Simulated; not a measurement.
A structure of SnSe2 on GaSe (SnSe2 octahedral (1T); the planes next to the gap being Se below and Se above; layers strained to one cell) off equilibrium:

```xyz
7
Lattice="3.7709 0.0000 0.0000 -1.8855 3.2657 0.0000 0.0000 0.0000 29.0800" Properties=species:S:1:pos:R:3 pbc="T T T"
Se     1.8855     1.0886     9.0000
Ga     0.0000     2.1771    10.1700
Ga     0.0000     2.1771    12.6300
Se     1.8855     1.0886    13.8000
Se     0.0000     2.1771    16.9000
Sn     0.0000     0.0000    18.4900
Se     1.8855     1.0886    20.0800
```

These are PBE (plane waves to 420 eV, PAW) values and carry that method's errors. Spin–orbit coupling is left out, and so is any dispersion term, so the van der Waals attraction between the layers is missing from the forces. Its k-point mesh 9×9×1, Fermi–Dirac width 0.01 eV. A dipole correction is on.

Task: What forces act on the atoms (eV/Å, in the order given)?

Result: 
```json
[
 {"atom": "Se1", "Fx": "0.000", "Fy": "0.000", "Fz": "-0.172"},
 {"atom": "Ga2", "Fx": "0.000", "Fy": "0.000", "Fz": "0.113"},
 {"atom": "Ga3", "Fx": "0.000", "Fy": "0.000", "Fz": "-0.160"},
 {"atom": "Se4", "Fx": "0.000", "Fy": "0.000", "Fz": "0.059"},
 {"atom": "Se5", "Fx": "0.000", "Fy": "0.000", "Fz": "-0.251"},
 {"atom": "Sn6", "Fx": "0.000", "Fy": "0.000", "Fz": "0.042"},
 {"atom": "Se7", "Fx": "0.000", "Fy": "0.000", "Fz": "0.368"}
]
```
